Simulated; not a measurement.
Consider PtS2 in the CdI2 type structure (space group P-3m1, No. 164; a = 3.560 Å, c = 4.382 Å; relaxed with 0.1 eV smearing). This is a collapsed, metallic form: its layers sit much closer together than in real PtS2, a van der Waals layered semiconductor. Axes: x lies along a and z along c of the hexagonal cell.

Calculations: PBEsol-D3(BJ) (plane waves to 420 eV, PAW, scalar-relativistic without spin-orbit coupling).

It is then changed as follows: an isotropic linear strain of −2.00 %, atoms relaxed at fixed cell.

Question: Predict the stress tensor and what it implies for the stiffness.

Answer: Stress of the strained cell less that of the base (GPa, compression positive):
```
    8.8     0.0     0.0
    0.0     8.8     0.0
    0.0     0.0     4.6
```

Then B = −ΔP/(ΔV/V₀) with ΔV/V₀ = -0.0588 gives secant stiffness values (nonlinear terms included at this strain): B (at held cell shape, above the free-shape value) ≈ 126 GPa. This holds for the collapsed form; the real layered crystal is much softer along c.

As a check, the harmonic strain energy −½ V₀ Δσ:ε is 22 meV/atom; the computed energy rise is 21 meV/atom.

No phonon test of stability was made. The final runs are not spin-polarised.

The program is a quantum-chemistry and plane-wave code.
